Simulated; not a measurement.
## (GaP)n/(MgS)m (10-10) superlattices, wurtzite type

Atoms and period relaxed at a fixed in-plane lattice; gaps on the mesh and listed points. Materials are held in the type named, stable or not.

Level of theory: PBE (plane waves to 420 eV, PAW). Spin–orbit coupling is left out; PBE gaps are too small against experiment.

| n/m | in-plane lattice | period (Å) | PBE gap (eV) |
|---|---|---|---|
| (1) 2/4 | GaP | 21.25 | 1.85 |
| (2) 3/1 | GaP | 13.76 | 1.51 |
| (3) 4/4 | GaP | 27.97 | 1.62 |
| (4) 4/4 | MgS | 27.34 | 1.49 |
